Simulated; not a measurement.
The parent structure is SrTiO3 in the cubic perovskite structure (space group Pm-3m, No. 221; a = 3.9364 Å). Axes: x, y, z lie along the cube axes.

All numbers come from PBE/PAW, no spin-orbit coupling.

For the base:

| Quantity | Value |
|---|---|
| Band gap | 1.84 eV |
| Pressure | 0.1 kbar |

Perturbation: tensile biaxial strain of 2.50 % in the plane normal to [111], as in epitaxy on a mismatched substrate; the out-of-plane cell vector and the atoms relax.

Problem. What does the calculation give for the energy relative to the base after the change?

Solution. The energy increases by 16 meV/atom.

Problem. How does this affect the band gap?

Solution. The band gap decreases by 0.20 eV, from 1.84 eV to 1.64 eV.

Problem. Predict the new pressure.

Solution. The pressure (mean of the normal stresses, compression positive) decreases by 54.6 kbar (0.1 kbar → -54.5 kbar).

Whether these cells are dynamically stable was not tested. All final runs are without spin polarisation. Many cubic perovskites are stable only at high temperature; tilts and polar distortions were not tested.
